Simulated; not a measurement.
## (KNbO3)4/(NaTaO3)4 cubic perovskite (001) superlattice on KNbO3 (KNbO3 and NaTaO3 held in this type, which need not be the stable form; untilted, as the cell's symmetry holds it, where a distortion can lie lower)

A (001) superlattice of 4 unit cells of KNbO3 and 4 of NaTaO3 (both in the cubic perovskite type), in-plane lattice that of KNbO3; the cell holds K4O24Nb4Na4Ta4 (KNbO3 and NaTaO3 held in this type, which need not be the stable form; untilted, as the cell's symmetry holds it, where a distortion can lie lower). Offsets are the edge of NaTaO3 less that of KNbO3.

Methods: PBE (plane waves to 420 eV, PAW); HSE06 (plane waves to 420 eV, PAW). Geometries and values that name no level are of the first. Scalar-relativistic, without spin–orbit coupling; the runs are not spin-polarised; PBE gaps are too small against experiment. Its k-point mesh 6×6×1, Fermi–Dirac width 0.01 eV. HSE06 ran on meshes of its own (5×5×5); its edges and gaps are taken over the mesh and over extra points off it, mostly where PBE has its edges.

- period = 31.94 Å
- in-plane lattice vector = 4.026 Å
- strain of bulk NaTaO3 held on this lattice, in plane and along the normal = +1.24 %, then -0.40 %
- PBE gap of the superlattice over the mesh and listed points off it = 1.51 eV
- valence offset, NaTaO3 less KNbO3 (PBE) = +0.03 eV
- valence offset, NaTaO3 less KNbO3 (HSE06 edges on the PBE line-up) = 0.00 eV
- conduction offset, NaTaO3 less KNbO3 (HSE06 edges on the PBE line-up) = +0.79 eV

```yaml
crystal:
  lattice:
    - [4.02643, 0.00000, 0.00000]
    - [0.00000, 4.02643, 0.00000]
    - [0.00000, 0.00000, 31.94453]
  atoms:
    - { symbol: K, position: [0.00000, 0.00000, 0.00231] }
    - { symbol: O, position: [0.50000, 0.50000, 0.00218] }
    - { symbol: Nb, position: [0.50000, 0.50000, 0.06521] }
    - { symbol: O, position: [0.50000, 0.00000, 0.06522] }
    - { symbol: O, position: [0.00000, 0.50000, 0.06522] }
    - { symbol: K, position: [0.00000, 0.00000, 0.12824] }
    - { symbol: O, position: [0.50000, 0.50000, 0.12820] }
    - { symbol: Nb, position: [0.50000, 0.50000, 0.19124] }
    - { symbol: O, position: [0.50000, 0.00000, 0.19123] }
    - { symbol: O, position: [0.00000, 0.50000, 0.19123] }
    - { symbol: K, position: [0.00000, 0.00000, 0.25426] }
    - { symbol: O, position: [0.50000, 0.50000, 0.25424] }
    - { symbol: Nb, position: [0.50000, 0.50000, 0.31729] }
    - { symbol: O, position: [0.50000, 0.00000, 0.31730] }
    - { symbol: O, position: [0.00000, 0.50000, 0.31730] }
    - { symbol: K, position: [0.00000, 0.00000, 0.38048] }
    - { symbol: O, position: [0.50000, 0.50000, 0.38028] }
    - { symbol: Nb, position: [0.50000, 0.50000, 0.44341] }
    - { symbol: O, position: [0.50000, 0.00000, 0.44411] }
    - { symbol: O, position: [0.00000, 0.50000, 0.44411] }
    - { symbol: Na, position: [0.00000, 0.00000, 0.50458] }
    - { symbol: O, position: [0.50000, 0.50000, 0.50519] }
    - { symbol: Ta, position: [0.50000, 0.50000, 0.56724] }
    - { symbol: O, position: [0.50000, 0.00000, 0.56719] }
    - { symbol: O, position: [0.00000, 0.50000, 0.56719] }
    - { symbol: Na, position: [0.00000, 0.00000, 0.62912] }
    - { symbol: O, position: [0.50000, 0.50000, 0.62922] }
    - { symbol: Ta, position: [0.50000, 0.50000, 0.69124] }
    - { symbol: O, position: [0.50000, 0.00000, 0.69122] }
    - { symbol: O, position: [0.00000, 0.50000, 0.69122] }
    - { symbol: Na, position: [0.00000, 0.00000, 0.75326] }
    - { symbol: O, position: [0.50000, 0.50000, 0.75323] }
    - { symbol: Ta, position: [0.50000, 0.50000, 0.81523] }
    - { symbol: O, position: [0.50000, 0.00000, 0.81521] }
    - { symbol: O, position: [0.00000, 0.50000, 0.81521] }
    - { symbol: Na, position: [0.00000, 0.00000, 0.87728] }
    - { symbol: O, position: [0.50000, 0.50000, 0.87722] }
    - { symbol: Ta, position: [0.50000, 0.50000, 0.93910] }
    - { symbol: O, position: [0.50000, 0.00000, 0.93841] }
    - { symbol: O, position: [0.00000, 0.50000, 0.93841] }
```
